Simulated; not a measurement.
Start from CuI in the zinc blende structure (space group F-43m, No. 216; a = 6.0793 Å). Axes: x, y, z lie along the cube axes.

Method: Kohn–Sham DFT with the PBE functional, run with PAW and 420 eV plane waves, no SOC.

The change: a pure shear with ε_xy = ε_yx = -0.0297; the atoms relax in the strained cell.

Question: Predict the stress tensor and what it implies for the stiffness.

Answer: Stress of the strained cell less that of the base (GPa, compression positive):
```
   0.01    1.31    0.00
   1.31    0.01    0.00
   0.00    0.00    0.01
```

Then −Δσ/γ with γ = 2ε = -0.0594 gives secant stiffness values (nonlinear terms included at this strain): C66 ≈ 22 GPa.

As a check, the harmonic strain energy −½ V₀ Δσ:ε is 6.8 meV/atom; the computed energy rise is 6.7 meV/atom.

Stability against distortions was not tested. The final runs are not spin-polarised.
